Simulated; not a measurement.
BAs (R3m), PBE with spin-orbit coupling, rigid bands: Condition of this run: uniaxial stress along [111] of -22.4 GPa (compression positive) (the target of the relaxation). band gap 0.78 eV, N_c = 6.29e19 cm⁻³ and N_v = 5.93e18 cm⁻³ at 300 K, direction-averaged conductivity masses of 0.363 mₑ (electrons) and 0.338 mₑ (holes). Take k_BT = 0.02585 eV.

### Question
What built-in voltage has an abrupt junction with N_A = 1e16 and N_D = 1e17 cm⁻³, all dopants ionised?

### Answer
V_bi = E_g/e − (k_BT/e) ln(N_c N_v/(N_A N_D)) = 0.78 − 0.02585 × 12.83 = 0.45 V. It follows the computed gap one for one.

### Question
What thermal injection velocity √(2k_BT/πm) limits a ballistic channel?

### Answer
8.93e6 cm/s for electrons and 9.25e6 cm/s for holes, a ratio of √(m_h/m_e) = 0.965, for dilute carriers and the averaged masses. Under this stress electrons are the lighter carriers along [111], and holes across it.

### Question
A film of it is 3 nm thick. Estimate the confinement energies in an infinite well.

### Answer
ħ²π²/(2m t²) = 0.376 eV·nm²/(m/mₑ × t²) gives 115 meV for electrons and 124 meV for holes, so the gap would widen to about 1.02 eV. These take the averaged masses, while under this stress the masses, and so the energies, depend strongly on the film's orientation. Finite barriers and nonparabolic bands lower this, and with several valleys or bands the heaviest mass along the normal sets the lowest level, not this average.

Rigid, parabolic bands with the computed gap; masses take one relaxation time for all states. Geometry: cell and atoms relaxed with PBEsol.
